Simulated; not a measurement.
Cubic perovskite CsCaF3 was calculated with LDA (plane waves, PAW).

Numerical settings: plane-wave cutoff 520 eV, 8×8×8 k mesh, Fermi–Dirac smearing 0.01 eV, scalar-relativistic PAW data made under PBE.

Pressure at four volumes; x = ln(V/17.108 Å³). One pressure is withheld.

```tsv
V (Å³/atom)	x	P (GPa)
16.082	-0.0618	?
16.424	-0.0408	2.98
17.108	0.0000	0.05
18.135	0.0583	-3.23
```

Question: Pass a parabola P(x) through the three rows shown, estimate the bulk modulus and its pressure derivative near zero pressure, and predict the withheld pressure.

Answer: Slopes between the rows: (0.05 − (2.98))/(0.0000 − (-0.0408)) = -71.81 and (-3.23 − (0.05))/(0.0583 − (0.0000)) = -56.26 GPa. Their difference over the span 0.0991 is c = 15.55/0.0991 = 156.9 GPa, so P(x) = 2.98 + (-71.81)(x − (-0.0408)) + 156.9 (x − (-0.0408))(x − (0.0000)). At the middle row B = −dP/dx = −[-71.81 + 156.9 × 0.0408] = 65.4 GPa, and B′ = dB/dP = 2c/B = 4.8. At x = -0.0618 the parabola gives 4.69 GPa; the run gives 4.71 GPa. The Birch–Murnaghan fit to the energies at all volumes has B0 = 64.6 GPa and B′ = 4.8.

Measured, for comparison: bulk modulus 50.9 GPa (room temperature, not corrected to a static lattice; as tabulated in Vaitheeswaran et al. (2016), arXiv:1609.00541). Computed (rounded) less measured: bulk modulus +27 %.

Note: the relaxation could not lower the start's symmetry, so the cell can be a saddle point above a distorted one.

Spin–orbit coupling is not included.
